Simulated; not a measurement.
A 64-atom cell of Li on the Pb site in rock-salt PbS, charge −1, off equilibrium (a step of a relaxation). Level of theory: PBE, PAW (plane waves to 420 eV). 2×2×2 shifted k-points, no spin polarisation. The relaxation began from host sites, with small random moves.

```
64
Lattice="12.017 0.000 0.000 0.000 12.017 0.000 0.000 0.000 12.017" Properties=species:S:1:pos:R:3 pbc="T T T"
Li    -0.034     0.082     0.046
Pb    -0.003     2.904     2.946
Pb     2.931    -0.001     2.946
Pb     2.949     2.921     0.000
S      0.014    -0.020     2.957
S      0.019     2.935     0.004
S      2.904    -0.013     0.006
S      3.021     3.013     3.014
Pb     0.002     0.011     6.046
Pb     0.000     2.947     9.086
Pb     2.956     0.004     9.084
Pb     2.985     2.995     6.008
S      0.018     0.001     9.127
S     -0.004     3.015     6.006
S      3.015    -0.001     6.008
S      3.018     3.015     9.003
Pb    -0.001     6.039     0.001
Pb     0.000     9.057     2.905
Pb     2.981     6.005     2.991
Pb     2.932     9.057     0.002
S     -0.001     6.011     3.012
S      0.003     9.094    -0.028
S      3.010     6.017     0.003
S      3.015     9.008     3.015
Pb     0.006     6.000     6.002
Pb    -0.002     9.087     9.056
Pb     2.987     6.014     9.028
Pb     2.994     9.032     6.008
S     -0.008     6.019     9.007
S      0.000     8.999     6.018
S      3.016     6.015     6.007
S      3.009     9.012     9.002
Pb     5.992     0.011    -0.002
Pb     6.013     2.988     2.979
Pb     9.093     0.008     2.898
Pb     9.099     2.919    -0.002
S      5.997    -0.001     3.016
S      6.002     3.021    -0.006
S      9.074    -0.007    -0.034
S      9.002     3.026     3.018
Pb     6.009     0.001     6.001
Pb     6.011     2.983     9.027
Pb     9.096     0.013     9.068
Pb     9.036     2.989     6.010
S      6.006     0.003     8.995
S      6.010     3.010     6.006
S      8.993    -0.004     6.014
S      8.997     3.020     8.995
Pb     6.004     6.008    -0.004
Pb     6.010     9.030     2.984
Pb     9.028     6.006     2.992
Pb     9.083     9.090    -0.001
S      6.006     6.014     3.008
S      6.014     9.003     0.004
S      9.003     6.018     0.005
S      9.000     8.998     3.011
Pb     6.013     6.010     6.011
Pb     6.000     9.029     9.027
Pb     9.020     6.004     9.025
Pb     9.029     9.026     6.003
S      6.008     6.010     9.005
S      6.010     9.011     6.009
S      9.014     6.004     6.018
S      9.006     9.005     9.000
```

Task: Which atoms (counted from 1) feel the largest forces, and how much energy is released by the end of this relaxation?

Result: 
| atom | Fx | Fy | Fz | size (eV/Å) |
|---|---|---|---|---|
| Pb35 | -0.16 | -0.05 | 0.23 | 0.28 |
| Pb36 | -0.14 | 0.22 | -0.01 | 0.26 |
| Pb52 | -0.14 | -0.20 | -0.04 | 0.25 |
Relaxation lowers the energy by 0.12 eV.
